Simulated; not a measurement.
## From total energies to the order of phases: HfO2 with one Al and one F

Cells of 16 cation and 32 anion sites of HfO2, atoms and cell relaxed at PBE from the phase named, static lattice at 0 K. Energies are per cation site over the monoclinic cell of the same make-up. Metal guests replace cations. N or F replaces O. Two guests sit on neighbouring sites. These are ordered model cells; other placings weren't searched. The tetragonal start left its phase on relaxing and isn't shown.

Plane-wave PAW runs of the program, PBE at 420 eV, r2SCAN at 500 eV on the PBE geometry, without spin–orbit coupling or a Hubbard term. No spin polarisation.

| phase | total energy of the cell, PBE (eV) | volume (Å³) | highest filled to lowest empty level, PBE (eV) | space group at the end |
|---|---|---|---|---|
| monoclinic | -254841.930 | 564.5 | 4.09 | P1 |
| polar orthorhombic | -254840.674 | 547.8 | 4.45 | P1 |
| antipolar orthorhombic | -254840.290 | 539.7 | 4.16 | P1 |

Task: Give each phase's energy per cation site against the monoclinic cell, and name the lowest of the phases shown.

Result: 
- polar orthorhombic: (-254840.674 − (-254841.930)) eV / 16 = +78 meV
- antipolar orthorhombic: (-254840.290 − (-254841.930)) eV / 16 = +102 meV

The monoclinic cell is the lowest of those shown, at 0 K; surfaces, strain and heat, which films add, aren't in these numbers. On the same geometries r2SCAN gives +64 meV (polar orthorhombic), +82 meV (antipolar orthorhombic).
